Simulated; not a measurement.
We look at the formation energy of SnGe (Pmma) from the elements. Reaction: Ge (diamond) + Sn (white tin) → SnGe (Pmma). A negative value means that the right-hand side lies lower. The value is per atom of the solid.

SnGe (Pmma), 4 atoms in the cell; this is a structure built by hand that this text hasn't matched to a measured one, k-point mesh 8×8×6 on the run's own vectors.
```yaml
crystal:
  lattice:
    - [4.37401, 0.00000, 0.00000]
    - [0.00000, 4.40328, 0.00000]
    - [0.00000, 0.00000, 6.25702]
  atoms:
    - { symbol: Ge, position: [0.75000, 0.00000, 0.89061] }
    - { symbol: Ge, position: [0.25000, 0.00000, 0.10939] }
    - { symbol: Sn, position: [0.25000, 0.50000, 0.35703] }
    - { symbol: Sn, position: [0.75000, 0.50000, 0.64297] }
```

Ge (diamond, Fd-3m), 2 atoms in the cell, k-point mesh 10×10×10 on the run's own vectors. Conventional cell: a = b = c = 5.760 Å, α = β = γ = 90.00°.

Sn (white tin, I4₁/amd), 2 atoms in the cell, k-point mesh 22×22×22 on the run's own vectors. Conventional cell: a = 5.946 Å, b = 5.946 Å, c = 3.217 Å, α = 90.00°, β = 90.00°, γ = 90.00°.

Computed with an electronic-structure code (plane waves, PAW), the program's default PAW set, cutoff 420 eV. The structures are at rest with PBE; other levels are single points on them. Neutral cells; Fermi-Dirac smearing of at most 0.10 eV in the solids, energies taken to zero width. The lattices are those relaxed with PBE, so at other levels the solids can be strained, which adds to the spread. Only PBE+D3(BJ) includes a dispersion term. No zero-point or thermal terms. Spin-orbit coupling is left out.

Levels: PBE, PBE+D3(BJ), LDA, PBEsol, RPBE.

Q: Do the levels agree on the sign?

A: uphill: PBE (0.04), PBE+D3(BJ) (0.08), LDA (0.07), PBEsol (0.08); too close to call: RPBE (0.02) (values in eV/atom; within 0.02 eV/atom of zero counts as too close to call). The levels shown span 0.06 eV/atom, from RPBE (0.02) to PBE+D3(BJ) (0.08).

The program is a quantum-chemistry and plane-wave code.
